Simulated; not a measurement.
Hf (Im-3m, No. 229; start mp-100; high-temperature phase): cohesive energy by level of theory

No measured value is used here.

```tsv
level (code)	value (eV/atom)	cell (Å³/atom)
PBE	6.23	22.28
PBEsol	6.90	21.26
r²SCAN	…	22.17
```

Problem. Some entries are withheld; supply them.

Solution. 
- r²SCAN, value (eV/atom): 6.15

Density-functional levels without +SOC have no spin–orbit coupling, which shifts binding energies of heavy elements. PBE, PBEsol, r²SCAN: the relaxation could not lower the start's symmetry, so the cell can be a saddle point above a distorted one. Each level is taken at its own relaxed cell. Cutoffs differ between the levels. The program's density-functional and Hartree–Fock values are scalar-relativistic unless marked +SOC, with PAW data made under PBE.

A start named mp-… is a Materials Project structure, which can be a computed phase never made.
